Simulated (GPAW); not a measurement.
Input and output of a zone-centre phonon calculation for BP (F-43m, 2 atoms in the cell) (GPAW).

Method: PBE, real-space grid, GPAW PAW datasets PBE (gpaw-data 1.0.1) in GPAW.

```yaml
crystal:
  lattice:
    - [0.00000, 2.28135, 2.28135]
    - [2.28135, 0.00000, 2.28135]
    - [2.28135, 2.28135, 0.00000]
  atoms:
    - { symbol: B, position: [0.00000, 0.00000, 0.00000] }
    - { symbol: P, position: [0.25000, 0.25000, 0.25000] }
```

Reference input (self-consistent single point, DFT PBE, real-space grid, GPAW PAW datasets PBE (gpaw-data 1.0.1)): mode = fd; h = 0.2 Å; xc = PBE; kpts = 7 7 7; mesh shift (steps) = 0 0 0; occupations.name = fermi-dirac; occupations.width = 0.05 eV; nbands = -4; convergence.bands = -2; symmetry.symmorphic = false; symmetry.tolerance = 0.0005; maxiter = 150. This run's input differs from it in these lines:

```diff
@@ -1,2 +1,3 @@
 from ase import Atoms
+from ase.vibrations import Vibrations
 from gpaw import GPAW, FermiDirac
@@ -12,9 +13,9 @@
 calc = GPAW(mode='fd',
-            h=0.2,
+            h=0.283,
             xc='PBE',
             kpts=(7, 7, 7),
-            occupations=FermiDirac(0.05),
+            occupations=FermiDirac(0.0),
             nbands=-4,
-            convergence={'bands': -2},
-            symmetry={'symmorphic': False, 'tolerance': 0.0005},
+            convergence={'density': 1e-05, 'bands': -2},
+            symmetry={'point_group': False},
             maxiter=150,
@@ -30 +31,6 @@
 
+vib = Vibrations(atoms, delta=0.02)
+vib.run()
+vib.summary()
+frequencies = vib.get_frequencies()
+
```

Output, abridged:

```
     iter     time        total  log10-change:
                         energy   eigst   dens
iter:   1 --:--:--   -10.983097   +1.44
iter:   2 --:--:--  -109.316690   +2.53  -0.79
iter:   3 --:--:--  -170.146542   +2.28  -0.32
iter:   4 --:--:--  -173.427816   +1.35  -0.22
iter:   5 --:--:--  -173.639437   +0.52  -0.21
   [... 18 lines left out ...]
iter:  24 --:--:--  -120.571836   -2.27  -1.26
iter:  25 --:--:--  -120.576038   -2.42  -1.31
iter:  26 --:--:--  -120.567135   -2.66  -1.33
iter:  27 --:--:--  -120.567265   -1.79  -1.38
iter:  28 --:--:--  -120.566918c  -2.65  -1.53
iter:  29 --:--:--  -120.559154   -2.72  -1.57
   [... lines left out ...]
iter: 150 --:--:--  -120.543674c  -7.36  -2.96

Did not converge!

Here are some tips:

1) Make sure the geometry and spin-state is physically sound.
2) Use less aggressive density mixing.
3) Solve the eigenvalue problem more accurately at each scf-step.
4) Use a smoother distribution function for the occupation numbers.
5) Try adding more empty states.
6) Use enough k-points.
7) Don't let your structure optimization algorithm take too large steps.
8) Solve the Poisson equation more accurately.
9) Better initial guess for the wave functions.

See details here:

    https://gpaw.readthedocs.io/documentation/convergence.html
Traceback (most recent call last):
   [... frames left out ...]
gpaw.KohnShamConvergenceError: Did not converge!  See text output for help.
```

The run stopped in its first self-consistent calculation, before any atom was displaced, so it gives no phonon frequencies. Its energy of about -120.54 eV is unphysical: the reference input converges to -12.79 eV for the same cell. The grid at h = 0.283 Å (8 points along each axis, against 12 in the reference) is too coarse for these PAW datasets.

The starting cell has typed, rounded lattice constants, without a prior relaxation at this level. Its lattice was rescaled by up to half a per cent.

Cost on one core of a shared machine: roughly 2 min.
